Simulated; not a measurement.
## Defect calculation: Cd interstitial in zinc-blende CdTe

The numbers are results of PBE, PAW (plane waves to 420 eV), not measurements. Set-up: 216-site cell; Γ-point k-points; start: void with 4Te nearest; host gap 0.58 eV; charged states image-corrected; no spin–orbit coupling; not converged in cell size; flagged in the runs: zone-centre sampling.

Neighbours after relaxation, in Å: of the Cd atom: Te 2.89, Te 2.89, Te 2.90, Te 2.90.

Formation energies E_f are given with the Fermi level at the valence-band maximum. Chemical conditions: Cd-rich (Δμ(Cd) = 0.00 eV; only phases computed here count, gases as isolated molecules at 0 K); Te-rich (Δμ(Cd) = -0.93 eV; only phases computed here count, gases as isolated molecules at 0 K). Reference phases: Cd: hcp Cd.

The name describes the start; the neighbours show where the atoms ended.

| charge | moment (μB) | largest move off a lattice site (Å) | image correction with alignment (eV) | E_f, Cd-rich (eV) | E_f, Te-rich (eV) |
|---|---|---|---|---|---|
| +2 | not spin-polarised | 0.28 | 0.41 | -0.11 | 0.82 |

No other site or start that was run ended lower by more than 0.1 eV.

No usable result was obtained for charge +1, 0.

Flagged in the runs: zone-centre sampling.
